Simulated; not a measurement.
LiNbO3: response to strain

Consider LiNbO$_{3}$ (space group R3c, No. 161).

```yaml
crystal:
  lattice:
    - [2.56733, 1.48225, 4.60804]
    - [-2.56733, 1.48225, 4.60804]
    - [0.00000, -2.96450, 4.60804]
  atoms:
    - { symbol: Li, position: [0.28078, 0.28078, 0.28078] }
    - { symbol: Li, position: [0.78078, 0.78078, 0.78078] }
    - { symbol: Nb, position: [0.99839, 0.99839, 0.99839] }
    - { symbol: Nb, position: [0.49839, 0.49839, 0.49839] }
    - { symbol: O, position: [0.10932, 0.35998, 0.71863] }
    - { symbol: O, position: [0.71863, 0.10932, 0.35998] }
    - { symbol: O, position: [0.35998, 0.71863, 0.10932] }
    - { symbol: O, position: [0.21863, 0.85998, 0.60932] }
    - { symbol: O, position: [0.85998, 0.60932, 0.21863] }
    - { symbol: O, position: [0.60932, 0.21863, 0.85998] }
```

Cartesian axes are those of the cell as printed.

Strains are applied to the cell and any free atomic positions relax.

Method: PBEsol (plane waves to 420 eV, PAW, no spin-orbit coupling).

Notes on the quantities. pressure: mean of the normal stresses, compression positive.

| case | pressure | volume per atom | largest internal atomic displacement |
|---|---|---|---|
| base | 0.0 kbar | 10.52 Å³ | – |
| uniaxial strain ε_xx = +0.75 % | -8.0 kbar | 10.60 Å³ | 0.012 Å |
| uniaxial strain ε_xx = +1.50 % | -15.5 kbar | 10.68 Å³ | 0.025 Å |
| uniaxial strain ε_xx = +2.25 % | -22.4 kbar | 10.76 Å³ | 0.039 Å |
| uniaxial strain ε_xx = +3.00 % | -28.8 kbar | 10.84 Å³ | 0.055 Å |

No phonon test of stability was made.

The program is an electronic-structure code.
